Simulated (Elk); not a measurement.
A self-consistent single point of KF (I4mm, 2 atoms in the cell) with Elk.

Method of the run: PBE, all-electron FP-LAPW, Elk's shipped species files, default APW+lo basis (Elk).

```xyz
2
Lattice="0.0000 2.6884 2.6884 2.6884 0.0000 2.6884 2.6884 2.6884 0.0000" Properties=species:S:1:pos:R:3 pbc="T T T"
K      0.0000     0.0000     0.0500
F      2.6884     2.6884     2.6884
```

Reference input (self-consistent single point, DFT, PBE, all-electron FP-LAPW, Elk's shipped species files, default APW+lo basis): xctype = 20; rgkmax = 7; stype = 3; swidth = 0.00183747 Ha; ngridk = 4 4 4. This run's input differs from it in these lines:

```diff
@@ -33,3 +33,3 @@
 ngridk
-  4 4 4
+  11 11 11
```

Output, abridged:

```
│ Self-consistent loop started │
│ Loop number : 1 │
 total energy                :     -706.617401347
│ Loop number : 2 │
 total energy                :     -706.544541060
RMS change in Kohn-Sham potential (target) :    1.069668913     (  0.1000000000E-05)
Absolute change in total energy (target)   :   0.7286028603E-01 (  0.1000000000E-03)
│ Loop number : 3 │
 total energy                :     -706.411598648
RMS change in Kohn-Sham potential (target) :    1.029400553     (  0.1000000000E-05)
Absolute change in total energy (target)   :   0.1511574839     (  0.1000000000E-03)
│ Loop number : 4 │
   [... lines left out ...]
Absolute change in total energy (target)   :   0.1332344376E-02 (  0.1000000000E-03)
│ Loop number : 13 │
 total energy                :     -702.208530395
RMS change in Kohn-Sham potential (target) :   0.3590729218E-05 (  0.1000000000E-05)
Absolute change in total energy (target)   :   0.3518563851E-03 (  0.1000000000E-03)
│ Loop number : 14 │
 total energy                :     -702.208526990
RMS change in Kohn-Sham potential (target) :   0.6992819031E-06 (  0.1000000000E-05)
Absolute change in total energy (target)   :   0.9136923984E-04 (  0.1000000000E-03)
Convergence targets achieved

│ Loop number : 15 │

Energies :
 Fermi                       :    -0.182152460104E-01
 total energy                :     -702.208529294

Density of states at Fermi energy :   0.5446741745E-07
 (states/Hartree/unit cell)

Estimated indirect band gap :   0.2282046086
 from k-point      1 to k-point      1
Estimated direct band gap   :   0.2282046086
 at k-point      1

Charges :
 core                        :    12.00000000
 valence                     :    16.00000000
 interstitial                :    1.357917307
 muffin-tins (core leakage)
  species :    1 (K)
   atom    1                 :    17.62355304     (  0.1142828641E-06)
  species :    2 (F)
   atom    1                 :    9.018529653     ( -0.1098676705E-11)
 total in muffin-tins        :    26.64208269
 total calculated charge     :    28.03354618
 total charge                :    28.00000000
 error                       :   0.3354617806E-01

│ Self-consistent loop stopped │
```

The run converged in 15 iterations. The count includes the last loop, which Elk runs after its targets are met. Against the reference run the free energy rises by 1.6 meV/atom and the gap on the mesh moves little (6.208 to 6.210 eV).

The starting cell has typed, rounded lattice constants, without a prior relaxation at this level. Its lattice was rescaled by up to half a per cent. One atom was moved a little off its site on purpose. Values depend on the basis (sphere radii, cutoffs, local orbitals), which need not be converged.
